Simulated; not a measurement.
**Be, response to strain**

Take Be in the hcp (Mg type) structure (space group P6_3/mmc, No. 194; a = 2.2627 Å, c = 3.5664 Å; relaxed with 0.1 eV smearing) as the base. Axes: x lies along a and z along c of the hexagonal cell.

Strains are applied to the cell and any free atomic positions relax; under biaxial strain the out-of-plane vector relaxes too.

The values are results of PBE, spin-orbit coupling left out, not measurements.

Candidates:
(a) biaxial strain +0.50 %, plane normal [001], relaxed out of plane
(b) biaxial strain +1.50 %, plane normal [001], relaxed out of plane
(c) biaxial strain +2.00 %, plane normal [001], relaxed out of plane

Notes on the quantities. in-plane stress: mean in-plane stress (compression positive).

### Question
Order them by in-plane stress, lowest first.

### Answer
(c) biaxial strain +2.00 %, plane normal [001], relaxed out of plane (-6.2 GPa), (b) biaxial strain +1.50 %, plane normal [001], relaxed out of plane (-4.8 GPa), (a) biaxial strain +0.50 %, plane normal [001], relaxed out of plane (-1.7 GPa)

No phonon test of stability was made.
